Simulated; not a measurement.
## Hf2O3 (model structure, P-4m2, No. 115, 5 atoms in the cell): properties by level of theory

| level (code) | lattice parameter a (Å) | lattice parameter c (Å) | bulk modulus B0 (GPa) | cohesive energy (eV/atom) | band gap (eV) |
|---|---|---|---|---|---|
| LDA | 3.500 | 4.955 | 230 | 8.53 | 0.00 |
| PBEsol | 3.531 | 4.996 | 216 | 7.81 | 0.00 |
| r²SCAN | 3.544 | 5.010 | 221 | 7.40 | 0.06 |

Computed values are for a static lattice. Levels without +SOC have no spin–orbit coupling; where heavier elements are present it shifts gaps, mostly down, and can invert bands. A gap of zero means that the bands touch or overlap; how far they overlap is not shown. Gaps are read on the k-mesh of the self-consistent run, so one as small as r²SCAN's 0.06 eV may close between mesh points and doesn't prove an insulator.  Each level is taken at its own relaxed cell. Cutoffs differ between the levels. The program's density-functional and Hartree–Fock values are scalar-relativistic unless marked +SOC, with PAW data made under PBE.

Caveats: the bulk modulus is −V dP/dV from two relaxed cells at ±2 % in volume (LDA, PBEsol, r²SCAN). The program's density-functional and Hartree–Fock values are scalar-relativistic unless marked +SOC, with PAW data made under PBE.

Free atoms are spin-polarised, in the lowest state found; at levels without +SOC their spin–orbit coupling is left out.

Static lattice: no zero-point or thermal effects.

A model structure was made by putting elements into a prototype or built by hand; it is no filed structure, need not be a known phase, and can be a saddle point held by its symmetry.

The program is a first-principles code.
